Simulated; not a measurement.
The parent structure is HgSe in the zinc blende structure (space group F-43m, No. 216; a = 6.1332 Å).

Modification: every Hg is replaced by Zn; the structure is relaxed again.

Levels (PAW, earlier PAW set): PBEsol (420 eV, scalar-relativistic without spin-orbit coupling); HSE06 (420 eV, scalar-relativistic without spin-orbit coupling); HSE06+SOC (420 eV, noncollinear with spin-orbit coupling).

The modified crystal, zinc blende ZnSe, in one geometry relaxed with PBEsol, under each level:

The valence-band top lists the three highest levels at Γ (Kramers pairs under SOC), from the VBM.

```csv
level,band gap,lowest conduction level above the VBM at special points,valence-band top at Γ
PBEsol,1.23 eV,Γ 1.23 eV; L 2.48 eV; X 2.81 eV,"0.00, 0.00, 0.00 eV"
HSE06,2.49 eV,Γ 2.49 eV; L 3.68 eV; X 3.81 eV,–
HSE06+SOC,[?],[?],[?]
```

Q: Give the withheld HSE06+SOC results.

A: 
- HSE06+SOC, band gap: 2.35 eV
- HSE06+SOC, lowest conduction level above the VBM at special points: Γ 2.35 eV; L 3.54 eV; X 3.66 eV
- HSE06+SOC, valence-band top at Γ: 0.00, 0.00, -0.43 eV

Single points use the geometry relaxed with PBEsol. The spin-orbit shifts are approximate. Stability against distortions was not tested. The runs without spin-orbit coupling are not spin-polarised.
